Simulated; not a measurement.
Start of a relaxation of (MgTe)6/(ZnTe)6 wurtzite (0001) superlattice on MgTe (MgTe and ZnTe held in this type, which need not be the stable form):

```
CELL_PARAMETERS angstrom
      4.60912     0.00000     0.00000
     -2.30456     3.99161     0.00000
      0.00000     0.00000    43.19740
ATOMIC_POSITIONS crystal
  Mg 0.33333 0.66667 0.00000
  Te 0.33333 0.66667 0.06527
  Mg 0.66667 0.33333 0.08680
  Te 0.66667 0.33333 0.15207
  Mg 0.33333 0.66667 0.17360
  Te 0.33333 0.66667 0.23887
  Mg 0.66667 0.33333 0.26040
  Te 0.66667 0.33333 0.32567
  Mg 0.33333 0.66667 0.34720
  Te 0.33333 0.66667 0.41247
  Mg 0.66667 0.33333 0.43400
  Te 0.66667 0.33333 0.49927
  Zn 0.33333 0.66667 0.51908
  Te 0.33333 0.66667 0.57914
  Zn 0.66667 0.33333 0.59894
  Te 0.66667 0.33333 0.65900
  Zn 0.33333 0.66667 0.67881
  Te 0.33333 0.66667 0.73887
  Zn 0.66667 0.33333 0.75868
  Te 0.66667 0.33333 0.81874
  Zn 0.33333 0.66667 0.83855
  Te 0.33333 0.66667 0.89861
  Zn 0.66667 0.33333 0.91841
  Te 0.66667 0.33333 0.97847
```

Level of theory: PBE (plane waves to 420 eV, PAW). No spin–orbit coupling. Its k-point mesh 6×6×1, Fermi–Dirac width 0.01 eV.

Held fixed: cell quantities a, b, angles; free forces relaxed under 0.02 eV/Å.

### Question
What does it relax into, and how much energy is released?

### Answer
The energy falls by 0.130 eV, and the end has space group P3m1, which the start had and the run cannot lower.

```
CELL_PARAMETERS angstrom
      4.60912     0.00000     0.00000
     -2.30456     3.99161     0.00000
      0.00000     0.00000    43.46575
ATOMIC_POSITIONS crystal
  Mg 0.33333 0.66667 0.00170
  Te 0.33333 0.66667 0.06651
  Mg 0.66667 0.33333 0.08807
  Te 0.66667 0.33333 0.15282
  Mg 0.33333 0.66667 0.17434
  Te 0.33333 0.66667 0.23908
  Mg 0.66667 0.33333 0.26059
  Te 0.66667 0.33333 0.32534
  Mg 0.33333 0.66667 0.34686
  Te 0.33333 0.66667 0.41161
  Mg 0.66667 0.33333 0.43313
  Te 0.66667 0.33333 0.49820
  Zn 0.33333 0.66667 0.51669
  Te 0.33333 0.66667 0.57864
  Zn 0.66667 0.33333 0.59695
  Te 0.66667 0.33333 0.65895
  Zn 0.33333 0.66667 0.67734
  Te 0.33333 0.66667 0.73936
  Zn 0.66667 0.33333 0.75776
  Te 0.66667 0.33333 0.81977
  Zn 0.33333 0.66667 0.83813
  Te 0.33333 0.66667 0.90013
  Zn 0.66667 0.33333 0.91856
  Te 0.66667 0.33333 0.98039
```
